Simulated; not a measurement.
Consider PbSe in the rock salt structure (space group Fm-3m, No. 225; a = 6.1016 Å). Axes: x, y, z lie along the cube axes.

Method: PBEsol (PAW, scalar-relativistic without spin-orbit coupling).

Modification: the cell is stretched by 1.00 % along z with no lateral relaxation, atoms relaxed at fixed cell.

Problem. Predict the stress tensor and what it implies for the stiffness.

Solution. Stress of the strained cell less that of the base (GPa, compression positive):
```
  -0.11    0.00    0.00
   0.00   -0.11    0.00
   0.00    0.00   -1.29
```

Then −Δσ_ii/ε with ε = 0.0100 gives relaxed-ion elastic constants: C33 ≈ 129 GPa.

No phonon test of stability was made.
